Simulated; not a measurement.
## WSi2: response to strain

The parent structure is WSi₂ (space group I4/mmm, No. 139; a = 3.2289 Å, c = 7.8697 Å; relaxed with 0.1 eV smearing). Axes: x, y, z lie along a, b, c of the conventional cell.

Strains are applied to the cell and any free atomic positions relax; under biaxial strain the out-of-plane vector relaxes too; under stress the whole cell relaxes.

Calculations: PBE (PAW; 420 eV plane waves; no SOC).

Notes on the quantities. energy relative to the base: free energy F.

| variant | energy relative to the base | volume per atom | space group |
|---|---|---|---|
| base | 0 meV/atom | 13.67 Å³ | I4/mmm (No. 139) |
| biaxial strain −1.64 %, plane normal [001], relaxed out of plane | +12 meV/atom | 13.31 Å³ | I4/mmm (No. 139) |
| biaxial strain +0.53 %, plane normal [001], relaxed out of plane | +1.2 meV/atom | 13.79 Å³ | I4/mmm (No. 139) |
| uniaxial stress, 8 GPa tension along z | … | … | I4/mmm (No. 139) |
| uniaxial stress, 0.5 GPa compression along z | 0.0 meV/atom | 13.67 Å³ | I4/mmm (No. 139) |
| uniaxial stress, 8 GPa compression along x | +7.0 meV/atom | 13.50 Å³ | Immm (No. 71) |

Task: What belongs in the blanks?

Result: 
- uniaxial stress, 8 GPa tension along z, energy relative to the base: +6.2 meV/atom
- uniaxial stress, 8 GPa tension along z, volume per atom: 13.83 Å³

Stability under load was not tested beyond the relaxation. The final runs are not spin-polarised.
